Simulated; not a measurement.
Consider a 12-atom supercell of TiB₂ (space group P6/mmm, No. 191; a = 3.0174 Å, c = 3.1851 Å) at its relaxed geometry.

Level of theory: Kohn–Sham DFT with the PBEsol functional, run with PAW and 420 eV plane waves, scalar-relativistic without spin-orbit coupling.

Base values:

```
Property    Value
--------  -------
Pressure  0.0 GPa
```

The change: a neutral Ga on a B site, atoms relaxed at fixed cell, starting from a slightly rattled geometry.

Problem. How does this affect the largest displacement of a host atom from its site in the perfect cell?

Solution. The largest displacement of a host atom from its site in the perfect cell is 0.15 Å.

Problem. Estimate the effect on the pressure.

Solution. The pressure goes from zero to 29.6 GPa.

The cell is small, so the values are those of an ordered compound at a high defect concentration; dilute-limit values will differ. The mesh was chosen for an insulator and is coarse for the gapless case. The final runs are not spin-polarised. The defect cell is not spin-polarised.
